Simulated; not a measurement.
System: rutile NiF₂. Method: PBE (PAW).

Settings: plane-wave cutoff 520 eV, 8×8×12 k mesh (along the axes of the cell as run), Fermi–Dirac smearing 0.01 eV, spin-polarised with parallel moments, scalar-relativistic PAW data made under PBE.

Response to compression and expansion:

Shape and atoms are relaxed at each volume.

| V (Å³/atom) | P (GPa) | direct gap at Γ (eV) | c (Å) | a (Å) |
|---|---|---|---|---|
| 11.098 | 4.78 | 0.793 | 3.098 | 4.636 |
| 11.329 | 2.24 | 0.788 | 3.110 | 4.675 |
| 11.560 | 0.00 | 0.784 | 3.123 | 4.713 |
| 11.792 | -1.97 | 0.779 | 3.134 | 4.751 |
| 12.023 | -3.72 | 0.774 | 3.143 | 4.791 |

A straight line through the gaps at Γ against ln V gives a volume deformation potential dE_g(Γ)/d ln V of -0.2 eV: the gap at Γ widens under compression.

Note: the magnetic order was assumed, not searched for or taken from measurement; without U or exact exchange, gaps and moments of open d shells tend to come out too small.

The program is a first-principles code.
